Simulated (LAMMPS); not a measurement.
Consider ZrO2 (fluorite) with 8 % of Zr sites Gd, with oxygen vacancies for neutrality, 758 atoms, at 1500 K and 0 GPa, heated as the crystal in molecular dynamics.

Model: classical MD, Buckingham potential of Lewis and Catlow, J. Phys. C 18, 1149 (1985), first set, used with rigid ions (no shells), PPPM sums, short-range terms cut at 10 Å, modified for these runs by an r^-4 repulsive force inside the short-range force's maximum (LAMMPS).

| Property | Result |
|---|---|
| state found | slow or partial motion within 100 ps, no clear phase |
| density | 6.1275 ± 0.0007 g/cm³ |
| volume per atom | 11.693 ± 0.001 Å³ |
| enthalpy per atom | -35.8574 ± 0.0008 eV |
| first peak of g(r), O-Zr | 2.17 Å, height 5.8 |
| coordination number of O by Zr | 3.69 (counted to 3.38 Å) |
| coordination number of Zr by O | 7.85 (counted to 3.38 Å) |
| first peak of g(r), Gd-O | 2.34 Å, height 5.2 |
| coordination number of Gd by O | 7.82 (counted to 3.30 Å) |
| coordination number of O by Gd | 0.31 (counted to 3.30 Å) |
| first peak of g(r), O-O | 2.58 Å, height 3.2 |
| coordination number of O by O | 6.03 (counted to 3.06 Å) |
| most common O-Zr-O angle | in the 3° bin centred on 70.5° (mean of all 102°) |
| most common O-O-O angle | in the 3° bin centred on 88.5° (mean of all 105°) |
| most common O-O-Zr angle | in the 3° bin centred on 52.5° (mean of all 90°) |
| mean frequency of the velocity spectrum | 13.0 THz |
| cost | roughly 17 core-minutes |

Potential: Lewis and Catlow, J. Phys. C 18, 1149 (1985), first set; O-O C6 of 27.879 eV Å6 from the Catlow library, as the file leaves it open.

Caution: the potential ionic pair potential lewis1985a is fitted to static crystal properties with a polarisable anion, which is rigid here. Caution: the random arrangement on this lattice is imposed, and need not be a phase that exists in equilibrium.

States go by the mean squared displacement: a species diffuses where it passes 1.5 Å², still rises and gives D over 1e-6 cm²/s; a crystal has left its structure where atoms lie 0.35 Å off their sites on average or a cubic box changes its shape by 3 %.

The ± values are statistical; the model's systematic error is not in them.

| angle (°) | probability per degree, O-Zr-O | probability per degree, O-O-O | probability per degree, O-O-Zr |
|---|---|---|---|
| 34.50 | 0.0000 | 0.0000 | 0.0000 |
| 37.50 | 0.0000 | 0.0000 | 0.0001 |
| 40.50 | 0.0000 | 0.0000 | 0.0012 |
| 43.50 | 0.0000 | 0.0000 | 0.0045 |
| 46.50 | 0.0000 | 0.0001 | 0.0127 |
| 49.50 | 0.0000 | 0.0005 | 0.0269 |
| 52.50 | 0.0001 | 0.0010 | 0.0372 |
| 55.50 | 0.0002 | 0.0013 | 0.0350 |
| 58.50 | 0.0010 | 0.0012 | 0.0238 |
| 61.50 | 0.0051 | 0.0010 | 0.0130 |
| 64.50 | 0.0155 | 0.0010 | 0.0063 |
| 67.50 | 0.0298 | 0.0012 | 0.0024 |
| 70.50 | 0.0337 | 0.0021 | 0.0010 |
| 73.50 | 0.0273 | 0.0040 | 0.0005 |
| 76.50 | 0.0161 | 0.0077 | 0.0002 |
| 79.50 | 0.0084 | 0.0150 | 0.0001 |
| 82.50 | 0.0037 | 0.0253 | 0.0001 |
| 85.50 | 0.0019 | 0.0357 | 0.0002 |
| 88.50 | 0.0012 | 0.0415 | 0.0003 |
| 91.50 | 0.0015 | 0.0411 | 0.0005 |
| 94.50 | 0.0028 | 0.0331 | 0.0007 |
| 97.50 | 0.0053 | 0.0229 | 0.0009 |
| 100.5 | 0.0095 | 0.0140 | 0.0011 |
| 103.5 | 0.0162 | 0.0073 | 0.0013 |
| 106.5 | 0.0226 | 0.0035 | 0.0022 |
| 109.5 | 0.0255 | 0.0018 | 0.0039 |
| 112.5 | 0.0232 | 0.0008 | 0.0075 |
| 115.5 | 0.0167 | 0.0004 | 0.0126 |
| 118.5 | 0.0095 | 0.0003 | 0.0182 |
| 121.5 | 0.0049 | 0.0003 | 0.0230 |
| 124.5 | 0.0022 | 0.0003 | 0.0244 |
| 127.5 | 0.0008 | 0.0004 | 0.0222 |
| 130.5 | 0.0005 | 0.0006 | 0.0174 |
| 133.5 | 0.0002 | 0.0007 | 0.0123 |
| 136.5 | 0.0002 | 0.0009 | 0.0079 |
| 139.5 | 0.0001 | 0.0011 | 0.0049 |
| 142.5 | 0.0001 | 0.0009 | 0.0029 |
| 145.5 | 0.0001 | 0.0009 | 0.0018 |
| 148.5 | 0.0001 | 0.0009 | 0.0011 |
| 151.5 | 0.0002 | 0.0011 | 0.0007 |
| 154.5 | 0.0003 | 0.0017 | 0.0003 |
| 157.5 | 0.0008 | 0.0026 | 0.0001 |
| 160.5 | 0.0014 | 0.0043 | 0.0001 |
| 163.5 | 0.0029 | 0.0067 | 0.0000 |
| 166.5 | 0.0054 | 0.0097 | 0.0000 |
| 169.5 | 0.0091 | 0.0116 | 0.0000 |
| 172.5 | 0.0119 | 0.0123 | 0.0000 |
| 175.5 | 0.0109 | 0.0092 | 0.0000 |
| 178.5 | 0.0044 | 0.0036 | 0.0000 |
